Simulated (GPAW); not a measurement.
Worked example: self-consistent single point of Ga2H2Sr (P-3m1, 5 atoms in the cell) in GPAW.

Level of theory: PBEsol, GPAW PAW datasets PBEsol (made by gpaw-setup) (plane waves; GPAW).

```
Sr(GaH)2
1.0
    4.39320     0.00000     0.00000
   -2.19660     3.80462     0.00000
    0.00000     0.00000     4.69900
Ga H Sr
2 2 1
Direct
  0.33333   0.66667   0.46560
  0.66667   0.33333   0.53440
  0.33333   0.66667   0.10670
  0.66667   0.33333   0.89330
  0.00000   0.00000   0.00000
```

Reference input (self-consistent single point, DFT LDA (Perdew-Wang 92), plane waves, GPAW PAW datasets LDA (gpaw-data 1.0.1)): mode = pw; ecut = 800 eV; xc = LDA; kpts = 6 6 5; mesh shift (steps) = 0 0 0; occupations.name = methfessel-paxton; occupations.width = 0.1 eV; occupations.order = 1; nbands = -13; symmetry.symmorphic = false; symmetry.tolerance = 0.0005; maxiter = 150. This run's input differs from it in these lines:

```diff
@@ -16,3 +16,3 @@
 calc = GPAW(mode=PW(800),
-            xc='LDA',
+            xc='PBEsol',
             kpts={'size': (6, 6, 5), 'gamma': True},
```

Its files differ too (potentials: GPAW PAW datasets PBEsol (made by gpaw-setup)).

Log, with long lists cut:

```
     iter     time        total  log10-change:
                         energy   eigst   dens
iter:   1 --:--:--   -17.960503
iter:   2 --:--:--   -17.905167   -1.81  -0.97
iter:   3 --:--:--   -17.495075   -1.85  -1.00
iter:   4 --:--:--   -17.497935   -3.48  -1.63
iter:   5 --:--:--   -17.490101c  -2.85  -1.67
iter:   6 --:--:--   -17.483858   -4.13  -2.23
iter:   7 --:--:--   -17.483478c  -4.93  -2.60
iter:   8 --:--:--   -17.483415c  -5.34  -2.95
iter:   9 --:--:--   -17.483419c  -6.28  -3.48
iter:  10 --:--:--   -17.483413c  -6.78  -3.57
iter:  11 --:--:--   -17.483413c  -8.79c -4.27c
Converged after 11 iterations.

Dipole moment: (0.000000, -0.000000, -0.000000) |e|*Ang

Energy contributions relative to reference atoms: (reference = -192157.945258)

Kinetic:        +33.161278
Potential:      -27.052313
External:        +0.000000
XC:             -23.350719
Entropy (-ST):   -0.000053
Local:           -0.241623
SIC:             +0.000000
--------------------------
Free energy:    -17.483431
Extrapolated:   -17.483413

Showing only first 2 kpts
 Kpt  Band  Eigenvalues  Occupancy
  0     7      5.19405    2.00000
  0     8      5.19409    2.00000
  0     9      5.95734    0.81596
  0    10      9.28880    0.00000

  1     7      5.42593    2.00000
  1     8      5.42597    2.00000
  1     9      6.41747   -0.00000
  1    10      8.21098   -0.00000

Fermi level: 5.94639

No gap
   [... lines left out ...]
Energy (eV): -17.483413

Forces in eV/Ang:
  0 Ga    0.00000   -0.00000    0.35956
  1 Ga    0.00000    0.00000   -0.35956
  2 H    -0.00000    0.00000   -0.40765
  3 H     0.00000   -0.00000    0.40765
  4 Sr    0.00000    0.00000    0.00000

Stress tensor:
     0.008474     0.000000     0.000000
     0.000000     0.008474     0.000000
     0.000000     0.000000    -0.004993
Stress (GPa, Voigt): [ 1.3577  1.3577 -0.8     0.      0.      0.    ]
```

The run converged in 11 iterations. GPAW prints stress with tension positive. Against the reference run the pressure goes from -2.79 to -0.64 GPa and the largest force goes from 0.336 to 0.408 eV/Å.

The starting cell comes from a database of published, mostly measured structures (it also holds non-ambient and calculated ones), without a prior relaxation at this level.
